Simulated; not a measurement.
```xyz
78
Lattice="13.0439 0.0000 0.0000 -6.5220 11.2964 0.0000 0.0000 0.0000 27.0500" Properties=species:S:1:pos:R:3 pbc="T T T"
S      2.0084     0.5810     9.0396
S      1.0040     4.0536     9.0409
S      0.0000     7.5309     9.0406
S     -1.0037    11.0061     9.0379
S      4.5140     3.1862     9.0407
S      3.5114     6.6625     9.0379
S      2.5095    10.1390     9.0409
S      8.0276     2.3162     9.0407
S      7.0243     5.7940     9.0407
S      6.0209     9.2665     9.0396
S     11.5366     1.4489     9.0396
S     -2.5077     4.9241     9.0379
S     -3.5134     8.4001     9.0409
Hf     0.0000     0.0000    10.4925
Hf    -1.0043     3.4741    10.4957
Hf    -2.0082     6.9533    10.4945
Hf    -3.0112    10.4291    10.4957
Hf     2.5113     2.6082    10.4972
Hf     1.5043     6.0806    10.4945
Hf     0.5039     9.5588    10.4945
Hf     6.0191     1.7340    10.4946
Hf     5.0141     5.2167    10.4946
Hf     4.0155     8.6896    10.4957
Hf     9.5295     0.8707    10.4972
Hf     8.5327     4.3457    10.4946
Hf     7.5251     7.8174    10.4972
S      0.5065     2.0258    11.9437
S     -0.5079     5.5028    11.9430
S     -1.5025     8.9849    11.9430
S      4.0132     1.1578    11.9534
S      3.0093     4.6380    11.9543
S      2.0104     8.1051    11.9430
S      7.5226     0.2871    11.9543
S      6.5220     3.7655    11.9299
S      5.5180     7.2419    11.9534
S      4.5143    10.7221    11.9437
S     10.0346     2.8967    11.9534
S      9.0340     6.3712    11.9543
S     -5.0208     9.8448    11.9437
S     -2.0104     8.1051    15.1070
S      0.5079     5.5028    15.1070
S      1.5025     8.9849    15.1070
S     -4.5143    10.7221    15.1063
S      3.0093     2.8967    15.0966
S      4.0100     6.3712    15.0957
S      5.0208     9.8448    15.1063
S      5.5213     0.2871    15.0957
S      6.5220     3.7655    15.1201
S      7.5259     7.2419    15.0966
S      9.0307     1.1578    15.0966
S     10.0346     4.6380    15.0957
S     -0.5065     2.0258    15.1063
Hf    -4.0155     8.6896    16.5543
Hf    -1.5043     6.0806    16.5555
Hf    -0.5039     9.5588    16.5555
Hf     0.0000     0.0000    16.5575
Hf     1.0043     3.4741    16.5543
Hf     2.0082     6.9533    16.5555
Hf     3.0112    10.4291    16.5543
Hf     3.5144     0.8707    16.5528
Hf     4.5113     4.3457    16.5554
Hf     5.5188     7.8174    16.5528
Hf     7.0248     1.7340    16.5554
Hf     8.0298     5.2167    16.5554
Hf    10.5327     2.6082    16.5528
S     -2.5095    10.1390    18.0091
S      0.0000     7.5309    18.0094
S      1.0037    11.0061    18.0121
S      1.5073     1.4489    18.0104
S      2.5077     4.9241    18.0121
S      3.5134     8.4001    18.0091
S     11.0355     0.5810    18.0104
S      5.0163     2.3162    18.0093
S      6.0197     5.7940    18.0093
S      7.0230     9.2665    18.0104
S      8.5299     3.1862    18.0093
S     -3.5114     6.6625    18.0121
S     -1.0040     4.0536    18.0091
```

The numbers are results of PBE+D3(BJ) (plane waves to 420 eV, PAW), not measurements. No spin–orbit coupling; PBE gaps are too small against experiment. Its k-point mesh 3×3×1, Fermi–Dirac width 0.01 eV. A dipole correction is on.

Name the layers and their stacking, and give its binding and gap.

2 layers of HfS2, twisted by 32.2° (HfS2 octahedral (1T)).
The step of the vacuum level across the stack (top less bottom) is 0.00 eV and the interaction energy of the frozen layers comes out as -19.4 meV/Å². The interaction energy without the D3 term at this geometry is +3.7 meV/Å². The PBE gap over the mesh and listed points off it is 1.22 eV. The valence and conduction edges under the vacuum level of the lower face is 6.36 and 5.14 eV.
